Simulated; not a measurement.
```xyz
16
Lattice="0.0114 4.7575 4.8179 4.8592 0.0181 4.8081 5.0354 4.9128 -0.1579" Properties=species:S:1:pos:R:3 pbc="T T T"
Si     0.0585     0.4606     0.3073
Si     2.3081     2.4376     0.0075
C      2.5942    -0.0417     1.3713
C      4.9874     2.4564     2.5347
Si    -0.2996     2.3904     2.0676
C      2.4755     4.8297     2.3724
Ge     2.6008     2.3405     4.7140
Si     4.8290     4.6113     4.7873
C      1.8060     0.8834     0.9470
Si     3.7391     3.7467     1.4216
C      4.4611     1.8956     3.8879
C      5.5039     3.0139     3.9485
Ge     1.1406     3.7095     3.4129
Si     3.5881     5.9735     3.3823
C      3.5289     3.7421     5.9939
Si     6.2082     5.9923     6.1839
```

Levels used, each named beside its values: PBE (plane waves to 420 eV, PAW); HSE06 (plane waves to 420 eV, PAW). Geometries and values that name no level are of the first. Spin–orbit coupling is left out; PBE gaps are too small against experiment. Its k-point mesh 4×4×4, Fermi–Dirac width 0.01 eV. HSE06 ran on meshes of its own (3×3×3); its edges and gaps are taken over the mesh and over extra points off it, mostly where PBE has its edges.

Question: Give the composition and order of this alloy cell, and its volume, bond lengths and gap.

Answer: A 16-atom cell of (Si,Ge,C) started in the diamond structure, site fractions Si 0.438, Ge 0.125, C 0.438, short-range order +0.01 among the nearest mixed sites (0 is random, a negative value favours unlike neighbours), space group P1 at the end.
| Property | Value |
|---|---|
| volume per atom | 14.57 Å³ |
| C–Si bonds | 1.947 Å on average, from 1.884 to 2.112 (12) |
| Si–Si bonds | 2.399 Å on average, from 2.277 to 2.636 (7) |
| C–C bonds | 1.467 Å on average, from 1.287 to 1.605 (5) |
| Ge–Si bonds | 2.466 Å on average, from 2.372 to 2.521 (3) |
| Ge–C and Ge–Ge bonds | present too, lengths not listed |
| check of the structure type | not passed: over a tenth of the atoms count other neighbours than the ideal type within 1.2 times their shortest bond (scaled by covalent radii), so no mixing enthalpy is given |
| PBE gap over the mesh and listed points off it | closed or nearly so |
| HSE06 gap over the 3×3×3 mesh and extra points off it | closed or nearly so (the mesh alone would show 0.27 eV) |
